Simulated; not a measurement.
Base system: CsPbBr₃ in the cubic perovskite structure (space group Pm-3m, No. 221; a = 6.003 Å). Axes: x, y, z lie along the cube axes.

Calculations: PBE, PAW, 420 eV (no SOC).

Before the change:

| Quantity | Result |
|---|---|
| Band gap | 1.78 eV |
| Volume per atom | 43.26 Å³ |

Modification: biaxial strain +1.00 %, plane normal [111], relaxed out of plane (Cartesian); in-plane vectors clamped, the third vector and the atoms free.

Problem. What does the calculation give for the energy relative to the base, band gap and volume per atom after the change?

Solution. The energy rises by 0.5 meV/atom; the band gap decreases by 0.02 eV (1.78 eV → 1.76 eV); the volume per atom goes up by 0.31 Å³ (43.26 Å³ → 43.57 Å³).

With Pb present, leaving out spin-orbit coupling can change the band edges. Whether these cells are dynamically stable was not tested. Many cubic perovskites are stable only at high temperature; tilts and polar distortions were not tested. This is not the structure that CsPbBr3 has at room temperature and ambient pressure.
